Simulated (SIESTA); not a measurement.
Worked example: self-consistent single point of BaTe (Fm-3m, 2 atoms in the cell) in SIESTA.

Computed with SIESTA 5.4.2 with GGA PBE, numerical atomic orbitals TZP, PseudoDojo PBE standard norm-conserving potentials (rewritten from UPF to PSML).

The change in words: lattice scaled by 0.98. Reference geometry:
```yaml
crystal:
  lattice:
    - [0.00000, 3.46658, 3.46658]
    - [3.46658, 0.00000, 3.46658]
    - [3.46658, 3.46658, 0.00000]
  atoms:
    - { symbol: Ba, position: [0.00000, 0.00000, 0.00000] }
    - { symbol: Te, position: [0.50000, 0.50000, 0.50000] }
```

Reference input (self-consistent single point, DFT, GGA PBE, numerical atomic orbitals TZP, PseudoDojo PBE standard norm-conserving potentials (rewritten from UPF to PSML)): XC.functional = GGA; XC.authors = PBE; potentials = PseudoDojo PBE standard; PAO.BasisSize = TZP; PAO.EnergyShift = 0.01 Ry; MeshCutoff = 350 Ry; kgrid.MonkhorstPack = 6 6 6; OccupationFunction = FD; ElectronicTemperature = 0.05 eV; MaxSCFIterations = 150; SCF.Mixer.Method = Broyden; SCF.Mixer.Weight = 0.25. This run's input differs from it in these lines:

```diff
@@ -12,5 +12,5 @@
 %block LatticeVectors
-     0.000000000    6.550881120    6.550881120
-     6.550881120    0.000000000    6.550881120
-     6.550881120    6.550881120    0.000000000
+     0.000000000    6.419862628    6.419862628
+     6.419862628    0.000000000    6.419862628
+     6.419862628    6.419862628    0.000000000
 %endblock LatticeVectors
@@ -19,3 +19,3 @@
      0.000000000    0.000000000    0.000000000  1
-     6.550881120    6.550881120    6.550881120  2
+     6.419862628    6.419862628    6.419862628  2
 %endblock AtomicCoordinatesAndAtomicSpecies
```

The program printed (abridged):

```
        iscf     Eharris(eV)        E_KS(eV)     FreeEng(eV)     dDmax    Ef(eV) dHmax(eV)
   scf:    1    -3612.396064    -3613.645143    -3613.645143  1.062751 -4.326539  2.059748
   scf:    2    -3613.791904    -3613.721754    -3613.721754  0.039102 -3.596154  1.332825
   scf:    3    -3613.805017    -3613.768508    -3613.768508  0.054813 -3.789567  0.437050
   scf:    4    -3613.774903    -3613.772000    -3613.772000  0.019556 -3.338831  0.033020
   scf:    5    -3613.772032    -3613.772016    -3613.772016  0.001839 -3.353745  0.019694
   [... 8 lines left out ...]
   scf:   14    -3613.772031    -3613.772031    -3613.772031  0.000022 -3.362382  0.000060
   scf:   15    -3613.772031    -3613.772031    -3613.772031  0.000016 -3.362366  0.000048
   scf:   16    -3613.772031    -3613.772031    -3613.772031  0.000012 -3.362354  0.000038
   scf:   17    -3613.772031    -3613.772031    -3613.772031  0.000009 -3.362344  0.000029
SCF Convergence by DM+H criterion
max |DM_out - DM_in|         :     0.0000093277
max |H_out - H_in|      (eV) :     0.0000288511
SCF cycle converged after 17 iterations

Using DM_out to compute the final energy and forces

siesta: E_KS(eV) =            -3613.7720

siesta: E_KS - E_eggbox =     -3613.7720

siesta: Atomic forces (eV/Ang):
     1    0.000000   -0.000000   -0.000000
     2    0.000000   -0.000000    0.000000
   Tot    0.000000   -0.000000    0.000000
   Max    0.000000
   Res    0.000000    sqrt( Sum f_i^2 / 3N )
   Max    0.000000    constrained

Stress tensor Voigt[x,y,z,yz,xz,xy] (kbar):      -58.59      -58.59      -58.59       -0.19       -0.19       -0.19
(Free)E + p*V (eV/cell)    -3610.9046
Target enthalpy (eV/cell)    -3613.7720

siesta: Program's energy decomposition (eV):
siesta: FreeEng =     -3613.772031

   [... lines left out ...]
siesta:    -0.036566   -0.000121   -0.000121
siesta:    -0.000121   -0.036566   -0.000121
siesta:    -0.000121   -0.000121   -0.036566

siesta: Cell volume =         78.417068 Ang**3

siesta: Pressure (static):
siesta:                Solid            Molecule  Units
siesta:           0.00039826          0.00039826  Ry/Bohr**3
siesta:           0.03656641          0.03656641  eV/Ang**3
siesta:          58.58585506         58.58585506  kBar
```

The run converged in 17 iterations. Against the reference run the free energy goes up by 63.3 meV/atom, the pressure goes from 2.69 to 5.86 GPa and the gap on the mesh goes from 2.759 to 3.063 eV.

The starting cell comes from a database of computed structures (which also holds hypothetical and non-ambient phases and stackings), without a prior relaxation at this level. Its lattice was rescaled by a random factor within 2.5 % of one. For this run, on top of that: lattice scaled by 0.98. Spin-orbit coupling is off. Values carry the incompleteness of an atom-centred basis. The Ba basis lacks the empty 5d shell, which forms the bottom of the conduction band in BaTe. Both gaps are therefore much too wide, and their rise on compression is an artefact of the basis: with the 5d states included, the gap narrows under pressure. With a pressure of about 6 GPa the cell is away from its equilibrium volume at this level.
